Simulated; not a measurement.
## Worked sum: energy of one B2O3 polymorph against two others

Consider the energy of one hypothetical B2O3 polymorph against a weighted mean of two others. All three have the same composition, so this is no mixing or formation energy. Reaction: 3/4 B2O3 (P-62c, 30-atom cell) + 1/4 B2O3 (P-62c, 10-atom cell) → B2O3 (P-6). The sign is products less reactants. The value is per atom of the right-hand side.

B2O3 (P-6), 20 atoms in the cell; this is a structure built by hand that this text hasn't matched to a measured one. Conventional cell: a = b = 6.654 Å, c = 6.147 Å, α = β = 90.00°, γ = 120.00°.

B2O3 (P-62c), 30 atoms in the cell; this is a structure built by hand that this text hasn't matched to a measured one. Conventional cell: a = 8.8150 Å, b = 8.8150 Å, c = 6.6051 Å, α = 90.00°, β = 90.00°, γ = 120.00°.

B2O3 (P-62c), 10 atoms in the cell; this is a structure built by hand that this text hasn't matched to a measured one. Conventional cell: a = 4.3864 Å, b = 4.3864 Å, c = 6.6681 Å, α = 90.00°, β = 90.00°, γ = 120.00°.

Setting: static, neutral cells (PAW) whose structures rest at the PBE+D3(BJ) level. The program runs with its PAW set soft_1. Other levels take these structures. The lattices are those relaxed with PBE+D3(BJ), so at other levels the solids can be strained, which adds to the spread. Larger cells are relaxed from a start prepared with the learned potential CHGNet, on a coarser mesh till forces fall under 0.03 eV/Å, which some starts already meet. A dispersion term (D3(BJ), or D4 for r2SCAN) was computed beside these levels and is taken off wherever the name lacks it.

Total energies of the cells in eV, at zero smearing width. They compare only within one column; the weights balance every element.

```json
[
 {"cell": "B2O3 (P-6)", "atoms": "20", "weight": "+2", "r2SCAN": "-8094.69773", "LDA": "-7878.87064"},
 {"cell": "B2O3 (P-62c)", "atoms": "30", "weight": "−1", "r2SCAN": "-12141.70825", "LDA": "-11817.77258"},
 {"cell": "B2O3 (P-62c)", "atoms": "10", "weight": "−1", "r2SCAN": "-4047.12702", "LDA": "-3939.26566"}
]
```

r2SCAN: 2 × (-8094.69773) − (-12141.70825) − (-4047.12702) = -0.560 eV; dividing by 40 atoms gives -14 meV/atom.

LDA: 2 × (-7878.87064) − (-11817.77258) − (-3939.26566) = -0.703 eV; dividing by 40 atoms gives -18 meV/atom.
